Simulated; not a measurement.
A stack in vacuum: InSe (1×1) on Bi2Se3 (1×1), started at antiparallel, no shift (with Se of the lower layer towards Se of the upper; facing atoms over hollows or bridges; layers strained to one cell).

Values marked by level come from PBE+D3(BJ) (plane waves to 420 eV, PAW); PBE+D3(BJ) with spin-orbit coupling (plane waves to 420 eV, PAW); HSE06 (plane waves to 420 eV, PAW). Geometries and values that name no level are of the first. Values not marked SOC have no spin–orbit coupling. Its k-point mesh 9×9×1, Fermi–Dirac width 0.01 eV. HSE06 ran on meshes of its own (6×6×1); its edges and gaps are taken over the mesh and over extra points off it, mostly where PBE has its edges. A dipole correction is on.

Problem. Predict its spacing, binding, gap and band alignment.

Solution. 
- gap between facing atomic planes = 2.89 Å
- step of the vacuum level across the stack (top less bottom) = +0.02 eV
- in-plane strain of InSe against the same sheet relaxed alone = +2.4 %
- interaction energy of the frozen layers = -19.7 meV/Å²
- interaction energy without the D3 term at this geometry = +2.4 meV/Å²
- PBE gap over the mesh and listed points off it = 0.63 eV, direct
- valence and conduction edges under the vacuum level of the lower face = 5.64 and 5.01 eV
- HSE06 gap at the same geometry = 1.11 eV
- PBE+SOC gap at the same geometry = 0.27 eV
- valence and conduction offsets, upper less lower, from the shift of the potential inside the sheets = +0.07 and +0.35 eV
- pair of offsets from the separate layers' vacuum levels = +0.08 and +0.35 eV
